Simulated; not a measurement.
Start of a relaxation of C 9H (hccchhchc) (a stacking that need not occur in nature):

```
CELL_PARAMETERS angstrom
      2.52547     0.00000     0.00000
     -1.26273     2.18712     0.00000
      0.00000     0.00000    18.55831
ATOMIC_POSITIONS crystal
  C  0.00000 0.00000 0.00000
  C  0.00000 0.00000 0.08333
  C  0.66667 0.33333 0.11111
  C  0.66667 0.33333 0.19444
  C  0.33333 0.66667 0.22222
  C  0.33333 0.66667 0.30556
  C  0.00000 0.00000 0.33333
  C  0.00000 0.00000 0.41667
  C  0.66667 0.33333 0.44444
  C  0.66667 0.33333 0.52778
  C  0.00000 0.00000 0.55556
  C  0.00000 0.00000 0.63889
  C  0.66667 0.33333 0.66667
  C  0.66667 0.33333 0.75000
  C  0.33333 0.66667 0.77778
  C  0.33333 0.66667 0.86111
  C  0.66667 0.33333 0.88889
  C  0.66667 0.33333 0.97222
```

Calculation: PBE (plane waves to 420 eV, PAW). Scalar-relativistic, without spin–orbit coupling. Its k-point mesh 9×9×2, Fermi–Dirac width 0.01 eV.

Held fixed: nothing of the cell; free forces relaxed under 0.01 eV/Å.

Question: What does it relax into, and how much energy is released?

Answer: The energy falls by 0.038 eV, and the end has space group P3m1, which the start had and the run cannot lower.

```
CELL_PARAMETERS angstrom
      2.51895     0.00000     0.00000
     -1.25948     2.18148     0.00000
      0.00000     0.00000    18.67161
ATOMIC_POSITIONS crystal
  C  0.00000 0.00000 0.00005
  C  0.00000 0.00000 0.08410
  C  0.66667 0.33333 0.11191
  C  0.66667 0.33333 0.19467
  C  0.33333 0.66667 0.22231
  C  0.33333 0.66667 0.30513
  C  0.00000 0.00000 0.33278
  C  0.00000 0.00000 0.41553
  C  0.66667 0.33333 0.44337
  C  0.66667 0.33333 0.52733
  C  0.00000 0.00000 0.55536
  C  0.00000 0.00000 0.63931
  C  0.66667 0.33333 0.66716
  C  0.66667 0.33333 0.74985
  C  0.33333 0.66667 0.77767
  C  0.33333 0.66667 0.86171
  C  0.66667 0.33333 0.88953
  C  0.66667 0.33333 0.97223
```
